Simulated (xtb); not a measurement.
xtb 6.7.1, GFN2-xTB: Mg(fmdH)(k2OAc)(tmeda) (CC1[O][Mg]23([NH]C=[NH]->2)(<-[O]=1)<-[N](C)(C)CC[N]->3(C)C), 38 atoms. The geometry is a generated start, not checked to be a minimum at this level.

```yaml
run_flags: --grad
method: GFN2-xTB
"--acc": 1 (default)
"--etemp (K)": 300 (default)
basis_functions: 92
valence_electrons: 92
```

One run each on 1 thread. Values of broydamp tried: 0.02, 0.05, 0.1, 0.2, 0.4 (default), 0.6, 0.8, 1.

### Question
Predict the course of the SCC iterations along this series.

### Answer
Fewest SCC iterations, within one of each other: 0.2 with 13, 0.4 (default) with 12, 0.6 with 12, 0.8 with 13. The count rises to 20 at 0.02. All converge to one solution.

```json
[
 {"broydamp": "0.02", "SCC iterations": "20", "end": "same solution"},
 {"broydamp": "0.05", "SCC iterations": "18", "end": "same solution"},
 {"broydamp": "0.1", "SCC iterations": "16", "end": "same solution"},
 {"broydamp": "0.2", "SCC iterations": "13", "end": "same solution"},
 {"broydamp": "0.4 (default)", "SCC iterations": "12", "end": "same solution"},
 {"broydamp": "0.6", "SCC iterations": "12", "end": "same solution"},
 {"broydamp": "0.8", "SCC iterations": "13", "end": "same solution"},
 {"broydamp": "1", "SCC iterations": "15", "end": "same solution"}
]
```
